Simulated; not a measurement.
## Response to strain in VN

The reference is VN in the rock salt structure (space group Fm-3m, No. 225; weakly magnetic (sensitive to the mesh)).

```
VN
1.0
    0.00000     2.05144     2.05144
    2.05144     0.00000     2.05144
    2.05144     2.05144     0.00000
N V
1 1
Cartesian
  0.00000   0.00000   0.00000
  2.05144   2.05144   2.05144
```

Cartesian axes are those of the cell as printed.

Strains are applied to the cell and any free atomic positions relax; under biaxial strain the out-of-plane vector relaxes too; under stress the whole cell relaxes.

Calculations: r2SCAN/PAW, scalar-relativistic without spin-orbit coupling.

Notes on the quantities. energy relative to the base: free energy F; pressure: mean of the normal stresses, compression positive.

| case | magnetic state | energy relative to the base | largest site moment | pressure |
|---|---|---|---|---|
| base | weakly magnetic (sensitive to the mesh) | 0 meV/atom | 0.30 μB | 0.0 GPa |
| biaxial strain +3.17 %, plane normal [111], relaxed out of plane | ferromagnetic | +13 meV/atom | 0.98 μB | -5.2 GPa |
| isotropic strain −1.28 % | weakly magnetic (sensitive to the mesh) | +13 meV/atom | 0.08 μB | ___ |
| uniaxial strain ε_xx = −3.69 % | non-magnetic | +27 meV/atom | 0.00 μB | 14.0 GPa |
| uniaxial strain ε_yy = +2.55 % | ferromagnetic | +6.0 meV/atom | 0.80 μB | -2.7 GPa |
| uniaxial strain ε_zz = −0.15 % | weakly magnetic (sensitive to the mesh) | 0.0 meV/atom | 0.29 μB | 0.5 GPa |
| tensor shear ε_xy = −1.48 % | ferromagnetic | ___ | 0.40 μB | 0.8 GPa |
| uniaxial stress, 8 GPa tension along z | ferromagnetic | ___ | 0.80 μB | – |
| tensor shear ε_xz = −1.95 % | ferromagnetic | +4.6 meV/atom | 0.60 μB | 2.6 GPa |
| tensor shear ε_yz = +3.35 % | ferromagnetic | +11 meV/atom | 0.67 μB | ___ |

Question: Some entries are withheld; estimate them.

Answer: 
- isotropic strain −1.28 %, pressure: 13.3 GPa
- tensor shear ε_xy = −1.48 %, energy relative to the base: +3.0 meV/atom
- uniaxial stress, 8 GPa tension along z, energy relative to the base: +5.8 meV/atom
- tensor shear ε_yz = +3.35 %, pressure: 3.8 GPa

Other magnetic orders, which the real material may have, were not ruled out. Without a gap, meshes like the base's 19×19×19 leave anisotropic stresses uncertain by several tenths of a GPa, and small strain energies with them. Beyond what the load breaks, stability against distortions was not tested. Seeded moments were not kept for the base and uniaxial strain ε_xx = −3.69 %.
